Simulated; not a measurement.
This concerns the formation energy of the neutral V_Al in AlP (zinc blende, F-43m). Reaction: 32 AlP (zinc blende) → cell A + Al (fcc).

Cell A: a supercell of 64 sites of AlP (zinc blende, F-43m) with one empty Al site amid 4 P; an odd number of electrons; spin state with PBE: parallel moments, net moment 2.9 μB a cell, k-point mesh 2×2×2.
```xyz
63
Lattice="11.0145 0.0000 0.0000 0.0000 11.0145 0.0000 0.0000 0.0000 11.0145" Properties=species:S:1:pos:R:3 pbc="T T T"
Al    -0.0038     0.0022     0.0046
P      1.3733     1.3805     1.3791
Al    -0.0031     2.7591     2.7588
P      1.3713     4.1324     4.1336
Al     2.7525     0.0035     2.7560
P      4.1291     1.3754     4.1302
Al     2.7509     2.7574    -0.0016
P      4.1269     4.1295     1.3745
Al    -0.0051     0.0017     5.5119
P      1.3803     1.3834     6.8852
Al     0.0005     2.7580     8.2618
P      1.3775     4.1360     9.6355
Al     2.7545     0.0069     8.2623
P      4.1306     1.3833     9.6364
Al     2.7682     2.7690     5.4994
P      4.1280     4.1264     6.8870
Al    -0.0062     5.5120     0.0048
P      1.3798     6.8868     1.3837
Al    -0.0009     8.2635     2.7551
P      1.3777     9.6379     4.1328
Al     2.7660     5.4966     2.7676
P      4.1197     6.8965     4.1214
Al     2.7532     8.2594     0.0025
P      4.1273     9.6354     1.3831
Al    -0.0026     5.5110     5.5114
P      1.3730     6.8880     6.8893
Al    -0.0036     8.2639     8.2633
P      1.3749     9.6418     9.6406
Al     2.7698     5.5159     8.2480
P      4.1290     6.8869     9.6427
Al     2.7629     8.2501     5.5182
P      4.1257     9.6420     6.8877
Al     5.5052     0.0023     0.0047
P      6.8798     1.3866     1.3868
Al     5.4993     2.7780     2.7767
P      6.8656     4.1494     4.1487
Al     8.2579     0.0085     2.7610
P      9.6299     1.3877     4.1374
Al     8.2586     2.7558     0.0034
P      9.6283     4.1334     1.3863
Al     5.5049     0.0032     5.5131
P      6.8843     1.3772     6.8870
Al     5.5158     2.7704     8.2498
P      6.8839     4.1316     9.6463
Al     8.2570     0.0006     8.2611
P      9.6368     1.3778     9.6393
Al     8.2388     2.7772     5.5144
P      9.6393     4.1310     6.8873
Al     5.5054     5.5110     0.0055
P      6.8856     6.8886     1.3771
Al     5.5180     8.2518     2.7683
P      6.8848     9.6448     4.1333
Al     8.2384     5.5138     2.7763
P      9.6404     6.8860     4.1283
Al     8.2579     8.2632    -0.0007
P      9.6332     9.6421     1.3812
P      6.8828     6.8829     6.8835
Al     5.4996     8.2465     8.2462
P      6.8796     9.6360     9.6344
Al     8.2425     5.4982     8.2480
P      9.6294     6.8870     9.6334
Al     8.2443     8.2442     5.4982
P      9.6282     9.6325     6.8855
```

Reference: Al (fcc, Fm-3m), 1 atom in the cell, k-point mesh 26×26×26 on the run's own vectors. Conventional cell: a = b = c = 4.042 Å, α = β = γ = 90.00°.

Reference: AlP (zinc blende, F-43m), 64 atoms in the cell, the relaxed perfect crystal repeated, atoms not moved again, k-point mesh 2×2×2 on the run's own vectors.

All numbers come from an electronic-structure code, plane waves with PAW, the program's default PAW set, cutoff 420 eV. The structures are at rest with PBE, within the held lattices; other levels are single points on them. HSE06 runs on coarser k-point meshes, mended by the PBE difference between the two meshes. Some cells are metallic or hold partly filled levels, where a hybrid on a coarse mesh is less sure. Neutral cells; Fermi-Dirac smearing of at most 0.10 eV in the solids, energies taken to zero width. The lattices are those relaxed with PBE, so at other levels the solids can be strained, which adds to the spread. Larger cells are relaxed from a start prepared with the learned potential CHGNet till forces fall under 0.03 eV/Å, which some starts already meet. A dispersion term (D3(BJ), or D4 for r2SCAN) was computed beside these levels and is taken off wherever the name lacks it. Static lattices, no vibrational contributions. No structure search was made; lower ones may exist. Spin states are those reached from the starting moments, not proven ground states. Values are for these cell sizes. Mesh and cell size may move defect energies by 0.1 eV or more. The value holds for the reservoirs listed; other chemical potentials shift it.

Give the value at the level PBE.

5.15 eV, for 32 AlP (zinc blende) → cell A + Al (fcc).

List the value at the remaining levels and say how far they part.


```
Method  value (eV)  less PBE
------  ----------  --------
HSE06         5.76      0.61
```

The levels shown span 0.61 eV, from PBE (5.15) to HSE06 (5.76).
